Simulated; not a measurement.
ZnO under load (space group P6_3mc), PBE with spin-orbit coupling, rigid bands. Condition of this run: hydrostatic pressure of 4.4 GPa (compression positive) (the target of the relaxation). Band gap 0.83 eV, N_c = 1.70e18 cm⁻³ and N_v = 7.39e19 cm⁻³ at 300 K, conductivity masses along x (a = (3.20, 0.00, 0.00) Å; b = (-1.60, 2.77, 0.00) Å; c = (0.00, 0.00, 5.17) Å) of 0.174 mₑ (electrons) and 1.80 mₑ (holes). Take k_BT = 0.02585 eV.

### Question
A film of it is 3 nm thick, with its normal along the direction named. Estimate the confinement energies in an infinite well.

### Answer
ħ²π²/(2m t²) = 0.376 eV·nm²/(m/mₑ × t²) gives 240 meV for electrons and 23.2 meV for holes, so the gap would widen to about 1.09 eV. Finite barriers and nonparabolic bands lower this, and with several valleys or bands the heaviest mass along the normal sets the lowest level, not this average.

### Question
Find the intrinsic carrier density and the intrinsic Fermi level.

### Answer
n_i = √(N_c N_v) exp(−E_g/2k_BT) = 1.12e19 × exp(−16.05) = 1.2e12 cm⁻³. The level lies (k_BT/2) ln(N_v/N_c) = 49 meV from mid-gap (positive towards the conduction band). Each 0.1 eV added to the gap lowers n_i by a factor of 6.9.

### Question
What thermal injection velocity √(2k_BT/πm) limits a ballistic channel along the direction named?

### Answer
1.29e7 cm/s for electrons and 4.01e6 cm/s for holes, a ratio of √(m_h/m_e) = 3.22, for dilute carriers.

Rigid bands with the computed gap; masses take one relaxation time for all states. Geometry: cell and atoms relaxed with PBEsol.
